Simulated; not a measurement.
Base system: LiNbO3 (space group R3c, No. 161).

```xyz
10
Lattice="2.5949 1.4982 4.6715 -2.5949 1.4982 4.6715 0.0000 -2.9964 4.6715" Properties=species:S:1:pos:R:3 pbc="T T T"
Li     0.0000     0.0000     3.9344
Li     0.0000     0.0000    10.9417
Nb     0.0000     0.0000    14.0075
Nb     0.0000     0.0000     7.0003
O     -0.6422    -1.4587     5.5444
O      1.5844     0.1732     5.5444
O     -0.9421     1.2855     5.5444
O     -1.6528    -0.2127     7.8802
O      0.6422     1.5377     7.8802
O      1.0106    -1.3250     7.8802
```

Cartesian axes are those of the cell as printed.

Method: plane-wave PAW DFT at the PBE level (unnamed code 420 eV), without spin-orbit coupling.

Modification: an isotropic linear strain of −1.50 %; the atoms relax in the strained cell.

### Question
Predict the stress tensor and what it implies for the stiffness.

### Answer
Stress of the strained cell less that of the base (GPa, compression positive):
```
   5.15    0.00    0.00
   0.00    5.15    0.00
   0.00    0.00    5.62
```

Then B = −ΔP/(ΔV/V₀) with ΔV/V₀ = -0.0443 gives secant stiffness values (nonlinear terms included at this strain): B (at held cell shape, above the free-shape value) ≈ 120 GPa.

As a check, the harmonic strain energy −½ V₀ Δσ:ε is 8.1 meV/atom; the computed energy rise is 7.7 meV/atom.

Stability against distortions was not tested.
